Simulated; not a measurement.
**BaF2: thickness series**

Take BaF₂ in the fluorite structure (space group Fm-3m, No. 225; a = 6.1374 Å) as the base. Axes: x, y, z lie along the cube axes.

Free-standing slabs (3 atom(s) a layer) normal to [111] with 15 Å of vacuum; in-plane cell held at bulk.

All numbers come from PBEsol, spin-orbit coupling left out.

Computed cases, in order: 1 layer; 2 layers; 3 layers; 4 layers; 5 layers; 6 layers.

Q: Between which two neighbouring cases does the gap turn between direct and indirect?

A: Between 1 layer (5.88 eV, direct at Γ) and 2 layers (6.25 eV, indirect, K–Γ (58 % along) → Γ). The whole series: 1 layer: 5.88 eV, direct at Γ; 2 layers: 6.25 eV, indirect, K–Γ (58 % along) → Γ; 3 layers: 6.31 eV, indirect, K–Γ (50 % along) → Γ; 4 layers: 6.35 eV, indirect, K–Γ (37 % along) → Γ; 5 layers: 6.36 eV, indirect, K–Γ (37 % along) → Γ; 6 layers: 6.37 eV, indirect, K–Γ (50 % along) → Γ.

Semilocal Kohn–Sham gaps tend to fall short of experiment. No phonon test of stability was made. k-point labels follow each cell's own Brillouin zone.
